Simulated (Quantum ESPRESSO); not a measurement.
# Several settings converged on Ti (P-3m1, 2 atoms in the cell)

```yaml
crystal:
  lattice:
    - [1.46762, -2.54200, 0.00000]
    - [1.46762, 2.54200, 0.00000]
    - [0.00000, 0.00000, 4.65660]
  atoms:
    - { symbol: Ti, position: [0.33333, 0.66667, 0.26074] }
    - { symbol: Ti, position: [0.66667, 0.33333, 0.75000] }
```

Base method: LDA (PZ), GBRV 1.5 ultrasoft (LDA) pseudopotentials (plane waves; Quantum ESPRESSO).

Base settings: ecutwfc = 50 Ry; ecutrho = 400 Ry; occupations = smearing; smearing = fd; degauss = 0.0073499 Ry; potentials = {Ti: ti_lda_v1.4.uspp.F.UPF}; K_POINTS = automatic 7 7 3 0 0 0; conv_thr = 1e-10 Ry.

The count of work is k-points × plane waves × bands × iterations; it is no time. Core times come from one kind of shared machine, to one figure; runs under 30 s give none.

**The k-point mesh at a smearing width of 0.05 eV**

In this ladder: degauss = 0.0036749 Ry.

The second cell is the first with its lattice scaled by 0.98.

Only quantities that move along the ladder and can be compared are tabulated.

```tsv
K_POINTS	free energy less the last step's (meV/atom)	energy of the compressed cell less the first (meV/atom)	pressure (GPa)	largest difference of a force vector from the last step's (eV/Å)	count of work / last	core time / last (rough)
automatic 5 5 3 0 0 0	-1.96	-32.75	-8.33	0.028	0.013	–
automatic 7 7 4 0 0 0	-0.95	-31.87	-8.17	0.008	0.029	–
automatic 10 10 5 0 0 0	0.18	-32.80	-8.30	0.001	0.064	–
automatic 14 14 8 0 0 0	-0.09	-32.32	-8.24	0.003	0.19	0.2
automatic 21 21 12 0 0 0	0.02	-32.46	-8.25	0.001	0.63	0.5
automatic 25 25 14 0 0 0	0.00	-32.42	-8.25	0.000	1.0	1
```

Coarsest K_POINTS that holds the forces within 0.01 eV/Å of the last step, with all finer ones: automatic 7 7 4 0 0 0, at 0.029 of the last step's count of work; the step before is off by 0.028 eV/Å.

Coarsest K_POINTS that holds the energy of the compressed cell less the first within 0.5 meV/atom of the last step, with all finer ones: automatic 10 10 5 0 0 0, at 0.064 of the last step's count of work; the step before is off by 0.54 meV/atom.

Coarsest K_POINTS that holds the free energy within 0.5 meV/atom of the last step, with all finer ones: automatic 10 10 5 0 0 0, at 0.064 of the last step's count of work; the step before is off by 0.95 meV/atom.

The energy difference between the two cells stays within 1 meV/atom of the last step's from automatic 5 5 3 0 0 0 on, the total only from automatic 7 7 4 0 0 0 on: on these coarse meshes part of the error is common to both cells and cancels. From automatic 10 10 5 0 0 0 on nothing is gained, as the difference is then off by at least as much as the total.

**The width of Methfessel-Paxton smearing**

In this ladder: smearing = mp; K_POINTS = automatic 12 12 5 0 0 0.

Narrow widths need finer meshes than wide ones, so the last steps can hold mesh noise.

Only quantities that move along the ladder and can be compared are tabulated; pressure and forces are left out, as mesh noise rules them at narrow widths.

```tsv
degauss	free energy less the last step's (meV/atom)
0.073499 Ry	33.08
0.036749 Ry	9.00
0.02205 Ry	1.41
0.0073499 Ry	0.00
```

Widest degauss that holds the free energy within 5 meV/atom of the last step, with all finer ones: 0.02205 Ry; the step before is off by 9.0 meV/atom.

**The SCF threshold**

The mesh stays at the base's, so the ladder's end is converged at best in this setting alone.

Only quantities that move along the ladder and can be compared are tabulated.

```tsv
conv_thr	free energy less the last step's (meV/atom)	largest difference of a force vector from the last step's (eV/Å)	count of work / last
0.0073 Ry	19.96	0.294	0.20
7.3e-05 Ry	0.13	0.006	0.47
7.3e-07 Ry	0.00	0.000	0.60
7.3e-09 Ry	0.00	0.000	0.73
1e-10 Ry	0.00	0.000	0.80
7.3e-12 Ry	0.00	0.000	0.93
7.3e-14 Ry	0.00	0.000	1.0
```

Coarsest conv_thr that holds the free energy within 1 meV/atom of the last step, with all finer ones: 7.3e-05 Ry; the step before is off by 20 meV/atom.

Coarsest conv_thr that holds the forces within 0.02 eV/Å of the last step, with all finer ones: 7.3e-05 Ry; the step before is off by 0.29 eV/Å.

On the base run: the starting cell has typed, rounded lattice constants, without a prior relaxation at this level. Its lattice was rescaled by up to half a per cent. One atom was moved a little off its site on purpose. Spin polarisation is off. In the base run, with a pressure of about -8 GPa the cell is away from its equilibrium volume at this level. Without a gap this mesh is coarse (it stands for a supercell whose shortest vector is 14 Å).

Left out of this page: 2 runs of the series outside the window shown, repeating another row's setting, or not comparable.
